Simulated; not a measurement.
Model: Mo(110), 3x3 cell, 3 layers, lowest layer fixed; cell 9.4 x 8.1 Å at 55°; about 4 Å thick over the host's atoms, 9 atoms held. These are PBE-D3(BJ) (plane waves to 420 eV, PAW) values and carry that method's errors. Sampling: 4x4x1 k points. The slab states were run without spin polarisation. No Hubbard U. Slab thickness, cell and mesh are as stated and are not converged limits. Energies are static: no zero-point or thermal part. Each state was relaxed from one prepared geometry.

One MoCl5 a cell is brought to Mo(110). Relaxed result near the molecule:

| atom | x (Å) | y (Å) | z (Å) |
|---|---|---|---|
| Mo(0) | 4.671 | 6.618 | 5.330 |
| Mo(3) | 6.215 | 8.864 | 5.317 |
| Mo(6) | 3.161 | 4.411 | 5.398 |
| Mo(9) | 7.842 | 6.635 | 5.314 |
| Mo(12) | 4.664 | 2.157 | 5.341 |
| Mo(15) | 6.320 | 4.435 | 5.301 |
| Mo(18) | 1.547 | 6.636 | 5.336 |
| Mo(21) | 3.104 | 8.877 | 5.454 |
| Mo(a0) | 4.960 | 5.103 | 7.384 |
| Cl(a1) | 6.985 | 3.621 | 7.611 |
| Cl(a2) | 4.909 | 5.516 | 9.710 |
| Cl(a3) | 3.015 | 7.069 | 7.347 |
| Cl(a4) | 3.633 | 3.081 | 7.521 |
| Cl(a5) | 6.462 | 7.211 | 7.340 |

Problem. What is the energy change on arrival against the free MoCl5 and the slab before, and how much of it is dispersion?

Solution. -7.28 eV (negative: bound); the D3 term gives -2.02 eV of it, the free MoCl5 being spin-polarised. Bonds to the surface: Mo(0)-Mo(a0) 2.57 Å, Mo(0)-Cl(a3) 2.65 Å, Mo(0)-Cl(a5) 2.76 Å, Mo(3)-Cl(a5) 2.62 Å, Mo(6)-Mo(a0) 2.77 Å, Mo(6)-Cl(a4) 2.55 Å, Mo(9)-Cl(a5) 2.52 Å, Mo(12)-Cl(a4) 2.58 Å, Mo(15)-Mo(a0) 2.58 Å, Mo(15)-Cl(a1) 2.54 Å, Mo(18)-Cl(a3) 2.53 Å, Mo(21)-Cl(a1) 2.69 Å, Mo(21)-Cl(a3) 2.62 Å. A bond of the molecule or of the site has already stretched, broken or formed on arrival.

Here MoCl5 is the monomer.
